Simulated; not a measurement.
Results of r²SCAN (plane waves, PAW) for antifluorite Be₂C.

Run with plane-wave cutoff 600 eV, 16×16×16 k mesh, finite displacements, scalar-relativistic PAW data made under PBE.

The cell has the measured lattice parameters. Conventional cell: a = 4.3400 Å, b = 4.3400 Å, c = 4.3400 Å, α = 90.00°, β = 90.00°, γ = 90.00°.

Harmonic phonon frequencies (cm⁻¹; i marks an imaginary mode; at Γ without the LO shift):

```
q point                          frequencies
-------  -----------------------------------
Γ              0 0 0 627 627 627 700 700 700
X        391 391 406 619 619 714 714 782 973
L        434 434 602 602 614 649 649 807 807
```

No imaginary mode appears at these points.

Note: the cell isn't this level's own, so it is under some stress, which shifts stiffness and frequencies.

The program is an electronic-structure code.
